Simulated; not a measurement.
Base system: As in the A7 type structure (space group R-3m, No. 166; a = 3.7591 Å, c = 10.7349 Å (hexagonal axes); layered).

All numbers come from r2SCAN+rVV10 (plane waves to 500 eV, PAW, no SOC), earlier PAW set.

One change was made to it. Results:

The shortest interatomic distance grows by 15.5 pm to 267.1 pm; the band gap stays zero.

Task: Which of these changes matches the shifts?
(A) As → Bi
(B) As → Ge
(C) As → In
(D) As → Pb

Result: B, As → Ge. For comparison, the shortest interatomic distance in the other runs: As → Bi gives 306.9 pm; As → Pb gives 321.0 pm; As → In gives 306.2 pm.

With Bi present, leaving out spin-orbit coupling can change the band edges. Stability against distortions was not tested. As relaxed here, Ge is a hypothetical phase, not in the database extracts checked. For In in this form, whether it has been made was not checked. Ge (to Pm-3m), Pb and In changed shape or symmetry markedly on relaxing and may have left the parent's structure type. This is not the structure that Pb has at room temperature and ambient pressure. This is not the structure that In has at room temperature and ambient pressure.

The program is a first-principles code.
